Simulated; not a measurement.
Worked example: self-consistent single point of Zr (P-3m1, 2 atoms in the cell) in the unnamed code.

Computed with PBE, harder PAW files (source: dft) (plane waves; the unnamed code).

```
Zr
1.0
    1.62308    -2.81125     0.00000
    1.62308     2.81125     0.00000
    0.00000     0.00000     5.17575
Zr
2
Direct
  0.33333   0.66667   0.25966
  0.66667   0.33333   0.75000
```

Reference input (self-consistent single point, DFT, PBE, plane waves, PAW files): basis.ecutwfc = 420 eV; kpoints.mp_grid.grid = 12 12 7; hamiltonian.xc = pbe; hamiltonian.pseudopotentials = {kind: paw} (the program's default PAW files); scf.occupations.method = gaussian; scf.occupations.width = 0.1 eV. This run's input differs from it in these lines:

Unnamed-code input:
```diff
@@ -9,3 +9,3 @@
 basis:
-  ecutwfc: 420.0
+  ecutwfc: 190.0
 kpoints:
@@ -14,3 +14,3 @@
   xc: pbe
-  pseudopotentials: { kind: paw }
+  pseudopotentials: { kind: paw, source: dft }
 scf:
```

Output (repeated stretches shortened):

```
SCF iter   1: F=—  HF=-8362.857223 eV  |F-HF|=—  |Δ(HF+E_count)|=         —  Δρ=7.90e-2  dr2=2.18e0  ethr=3.10e-3  ⟨swp⟩=3.5  Hψ=6880  notcnv=0
all-band conjugate gradients solve this SCF's bands
preconditioner: auto → Kerker (q_TF=auto, 2.437 Å⁻¹)
SCF iter   2: F=—  HF=-8362.371207 eV  |F-HF|=—  |Δ(HF+E_count)|=   4.86e-1  Δρ=4.32e-2  dr2=6.99e-1  ethr=3.10e-3  ⟨swp⟩=3.0  Hψ=4236  notcnv=0  defer=8
   [... lines left out ...]
SCF iter   4: F=—  HF=-8362.091992 eV  |F-HF|=—  |Δ(HF+E_count)|=   4.08e-3  Δρ=8.55e-4  dr2=3.08e-4  ethr=2.32e-5  ⟨swp⟩=2.1  Hψ=3093  notcnv=0  defer=8
SCF iter   5: F=—  HF=-8362.091994 eV  |F-HF|=—  |Δ(HF+E_count)|=   2.40e-6  Δρ=9.16e-5  dr2=3.58e-6  ethr=1.28e-6  ⟨swp⟩=1.7  Hψ=2129  notcnv=0  defer=8
SCF iter   6: F=—  HF=-8362.092010 eV  |F-HF|=—  |Δ(HF+E_count)|=   1.59e-5  Δρ=1.86e-5  dr2=1.23e-7  ethr=1.49e-8  ⟨swp⟩=2.1  Hψ=2306  notcnv=0  defer=8
SCF iter   7: F=-8362.092010 eV  HF=-8362.092010 eV  |F-HF|=8.99e-10  |Δ(HF+E_count)|=   3.33e-8  Δρ=2.64e-6  dr2=3.17e-9  ethr=4.17e-10  ⟨swp⟩=3.6  Hψ=5426  notcnv=0
SCF 1 converged in 7 iterations: F = -8362.092010 eV  dr2 = 3.17e-9
Free energy (F): -8362.092010 eV
Internal energy: -8362.079669 eV  (E = F + TS)
E sigma→0 (E₀):  -8362.085840 eV
Entropy (-TS):   -0.012341 eV (-6.170 meV/atom)
Fermi energy:    13.895176 eV
--- Forces (eV/Å), atoms counted from 1 ---
  atom   1  Zr    -0.00000000     0.00000000    -0.30083791
  atom   2  Zr     0.00000000    -0.00000000     0.30083791
--- Stress (GPa, compression-positive) ---
       -3.780896       0.000000      -0.000000
       -0.000000      -3.780896      -0.000000
       -0.000000      -0.000000      -1.178814
  P = ⅓ Tr σ = -2.9135 GPa (-29.135 kbar)
  The stress holds the Pulay correction. Without it, at fixed plane waves, as pw.x and ABINIT print it: P = -101.7661 GPa
```

The run converged in 7 iterations. Against the reference run the pressure goes from -0.73 to -2.91 GPa and the largest force goes from 0.174 to 0.301 eV/Å.

The starting cell has typed, rounded lattice constants, without a prior relaxation at this level. Its lattice was rescaled by up to half a per cent. One atom was moved a little off its site on purpose. The unnamed code's pressure includes its estimate of the finite-basis (Pulay) stress. Without the estimate this run gives -101.77 GPa. The cutoff lies below the one recommended for these files, and the size of that estimate shows a basis far from converged: the changes in pressure and force against the reference can't be read as a difference between the two sets of PAW files.
